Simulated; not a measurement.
Electronic density of states of amorphous IGZO (In₁₂Ga₆Zn₆O₃₃), density 5.63 g/cm³, on a 2×2×2 Γ-centred mesh with a Gaussian width of 0.1 eV; energies count from the Fermi level, whose place inside the gap is arbitrary. Cell and mesh are small, so fine structure isn't converged. Computed with PBE, scalar-relativistic without spin-orbit coupling (plane waves to 420 eV, PAW). Sampling: a 2×2×2 Γ-centred mesh; Fermi-Dirac width 0.02 eV; no spin polarisation.

A CHGNet melt-quench gave the starting glass, which DFT then relaxed. O atoms were pushed apart under 1.9 Å during the dynamics, to hinder bonds among them. The hot cell started wider than the set density and was brought back towards it in steps. It is the lowest in DFT energy of 2 quenches. It is a model cell: composition and starting density were chosen by hand, and all elements were melted together. No dispersion term was used. Its density started from a set value of 5.63 and ended at 5.63 g/cm³. The quench (nominally 84 K/ps over its main leg) was far faster than any real one, so the model tends to hold more defects than a real film. A cell of this size samples the disorder only roughly. The volume was held where the preparation left it and the shape relaxed, at a PBE pressure of -1.5 GPa (tension). Stress components on the final sampling reach 1.6 GPa.

(E - EF (eV), states/(eV atom)): (-12.00, 0.24); (-11.90, 0.10); (-11.80, 0.02); (-11.70, 0.00); (-11.60, 0.00); (-11.50, 0.00); (-11.40, 0.00); (-11.30, 0.00); (-11.20, 0.00); (-11.10, 0.00); (-11.00, 0.00); (-10.90, 0.00); (-10.80, 0.00); (-10.70, 0.00); (-10.60, 0.00); (-10.50, 0.00); (-10.40, 0.00); (-10.30, 0.00); (-10.20, 0.00); (-10.10, 0.00); (-10.00, 0.00); (-9.90, 0.00); (-9.80, 0.00); (-9.70, 0.00); (-9.60, 0.00); (-9.50, 0.00); (-9.40, 0.00); (-9.30, 0.00); (-9.20, 0.00); (-9.10, 0.00); (-9.00, 0.00); (-8.90, 0.00); (-8.80, 0.00); (-8.70, 0.00); (-8.60, 0.00); (-8.50, 0.00); (-8.40, 0.00); (-8.30, 0.00); (-8.20, 0.00); (-8.10, 0.00); (-8.00, 0.00); (-7.90, 0.00); (-7.80, 0.00); (-7.70, 0.00); (-7.60, 0.00); (-7.50, 0.00); (-7.40, 0.00); (-7.30, 0.00); (-7.20, 0.00); (-7.10, 0.00); (-7.00, 0.03); (-6.90, 0.12); (-6.80, 0.15); (-6.70, 0.16); (-6.60, 0.19); (-6.50, 0.22); (-6.40, 0.29); (-6.30, 0.22); (-6.20, 0.19); (-6.10, 0.29); (-6.00, 0.46); (-5.90, 0.54); (-5.80, 0.54); (-5.70, 0.61); (-5.60, 0.70); (-5.50, 0.78); (-5.40, 0.84); (-5.30, 0.91); (-5.20, 1.06); (-5.10, 1.21); (-5.00, 1.33); (-4.90, 1.22); (-4.80, 1.03); (-4.70, 0.88); (-4.60, 0.75); (-4.50, 0.61); (-4.40, 0.57); (-4.30, 0.64); (-4.20, 0.61); (-4.10, 0.51); (-4.00, 0.53); (-3.90, 0.58); (-3.80, 0.65); (-3.70, 0.67); (-3.60, 0.62); (-3.50, 0.64); (-3.40, 0.63); (-3.30, 0.61); (-3.20, 0.65); (-3.10, 0.63); (-3.00, 0.63); (-2.90, 0.72); (-2.80, 0.71); (-2.70, 0.72); (-2.60, 0.71); (-2.50, 0.67); (-2.40, 0.73); (-2.30, 0.79); (-2.20, 0.81); (-2.10, 0.73); (-2.00, 0.81); (-1.90, 0.88); (-1.80, 0.88); (-1.70, 0.90); (-1.60, 0.85); (-1.50, 0.88); (-1.40, 1.04); (-1.30, 1.08); (-1.20, 1.02); (-1.10, 0.93); (-1.00, 0.91); (-0.90, 0.87); (-0.80, 0.83); (-0.70, 0.78); (-0.60, 0.67); (-0.50, 0.52); (-0.40, 0.25); (-0.30, 0.05); (-0.20, 0.00); (-0.10, 0.00); (0.00, 0.00); (0.10, 0.00); (0.20, 0.00); (0.30, 0.01); (0.40, 0.02); (0.50, 0.01); (0.60, 0.00); (0.70, 0.00); (0.80, 0.00); (0.90, 0.00); (1.00, 0.00); (1.10, 0.00); (1.20, 0.00); (1.30, 0.00); (1.40, 0.01); (1.50, 0.05); (1.60, 0.06); (1.70, 0.06); (1.80, 0.06); (1.90, 0.02); (2.00, 0.02); (2.10, 0.06); (2.20, 0.08); (2.30, 0.07); (2.40, 0.09); (2.50, 0.08); (2.60, 0.08); (2.70, 0.09); (2.80, 0.08); (2.90, 0.06); (3.00, 0.05); (3.10, 0.05); (3.20, 0.11); (3.30, 0.14); (3.40, 0.14); (3.50, 0.16); (3.60, 0.16); (3.70, 0.18); (3.80, 0.25); (3.90, 0.28); (4.00, 0.27); (4.10, 0.22); (4.20, 0.15); (4.30, 0.16); (4.40, 0.21); (4.50, 0.24); (4.60, 0.31); (4.70, 0.29); (4.80, 0.25); (4.90, 0.30); (5.00, 0.33); (5.10, 0.30); (5.20, 0.30); (5.30, 0.29); (5.40, 0.28); (5.50, 0.31); (5.60, 0.29); (5.70, 0.30); (5.80, 0.40); (5.90, 0.38); (6.00, 0.27); (6.10, 0.31); (6.20, 0.36); (6.30, 0.31); (6.40, 0.31); (6.50, 0.33); (6.60, 0.32); (6.70, 0.33); (6.80, 0.25); (6.90, 0.26); (7.00, 0.33); (7.10, 0.34); (7.20, 0.30); (7.30, 0.36); (7.40, 0.42); (7.50, 0.41); (7.60, 0.36)

The gap on this mesh is 0.79 eV; the broadening fills part of it in the curve. The small separate peak near 0.4 eV is no defect level: it is the bottom of the strongly dispersive conduction band, which this mesh catches only at Γ. The empty stretch above it is an artefact of the coarse mesh.
